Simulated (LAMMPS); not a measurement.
Melts of Cu (fcc) with 50 % of Cu sites Ni cooled to 300 K at several rates.

Model: classical MD, pair style eam, the elements' _smf7.eam files (smf7) (LAMMPS).

```json
[
 {"cooling rate (K/s)": "1e+12", "state": "crystallised", "density": "8.52 g/cm³ (one sample)", "coordination number of Cu by Ni": "5.34 (counted to 3.10 Å)", "rough cost": "50 core-minutes"},
 {"cooling rate (K/s)": "1e+13", "state": "glass", "density": "8.35 g/cm³ (one sample)", "coordination number of Cu by Ni": "5.70 (counted to 3.30 Å)", "rough cost": "11 core-minutes"},
 {"cooling rate (K/s)": "1e+14", "state": "glass", "density": "8.33 g/cm³ (one sample)", "coordination number of Cu by Ni": "6.12 (counted to 3.34 Å)", "rough cost": "2.9 core-minutes"}
]
```

Costs are rough and include melting and analysis.

Caution (row 1e+12): the cell keeps the atom count and shape of the starting crystal, which eases freezing.
